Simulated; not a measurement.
Formation energies of neutral defects against the elements (graphite for carbon, diatomic gases, S8), in HfSiO4 (I4_1/amd) (eV), each at one geometry relaxed with PBE and evaluated with PBE, r2SCAN. Details: 96-site cell; 2×2×2 shifted k-points; charged states image-corrected; no spin–orbit coupling; no Hubbard U; not converged in cell size; flagged in the runs: for some of the defects a doubtful potential alignment, a host whose relaxation on this sampling wasn't shown to rest, a strain field that reaches the edge of the cell. The rows are drawn at random from this host's settled ones; left out are rows whose spin state changes with the functional.

```tsv
defect	x: PBE (eV)	y: r2SCAN (eV)
Hf on the Si site	0.79	0.44
N on the O site	5.25	5.24
O vacancy	5.62	6.30
Si on the Hf site	6.62	7.36
C on the O site	8.70	8.79
Ti on the Hf site	2.50	?
```

Q: Fit a straight line to the 5 complete rows and predict the last.

A: Means: x = 5.396, y = 5.626; Sxx = 33.7013, Sxy = 36.6703. Slope 36.6703 / 33.7013 = 1.09, intercept 5.626 − 1.09 × 5.396 = -0.26 eV; the rows scatter by 0.45 eV about the line, and R² = 0.98. Prediction: -0.26 + 1.09 × 2.50 = 2.46 eV. The calculation gave 2.88 eV, 0.42 eV above the line, within its scatter.
